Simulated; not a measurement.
**How the surface energy of the (110) face (lowest termination tried) of CsCl-type CsBr moves with the method**

No measured value is used here.

```csv
level (code),value (J/m²)
PBE,0.13
PBEsol,0.15
r²SCAN,0.17
```

Computed faces are unreconstructed. Each level is taken at its own relaxed cell. The program's density-functional and Hartree–Fock values are scalar-relativistic unless marked +SOC, with PAW data made under PBE.

The program is a quantum-chemistry and plane-wave code.
